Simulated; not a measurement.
Start from PbTiO3 (space group P4mm, No. 99; a = 3.8426 Å, c = 4.4859 Å). Axes: x, y, z lie along a, b, c of the conventional cell.

Calculations: r2SCAN/PAW, no spin-orbit coupling, earlier PAW set.

Base values:

```
Quantity    Value
--------  -------
Band gap  2.16 eV
```

The change: tensor shear ε_xz = −2.40 % (engineering shear γ = -0.0480); the atoms relax in the strained cell.

Problem. How does this affect the energy relative to the base?

Solution. The energy goes up by 5.0 meV/atom.

Problem. What happens to the band gap?

Solution. The band gap grows by 0.03 eV to 2.19 eV.

With Pb present, leaving out spin-orbit coupling can change the band edges. Whether these cells are dynamically stable was not tested. The final runs are not spin-polarised.
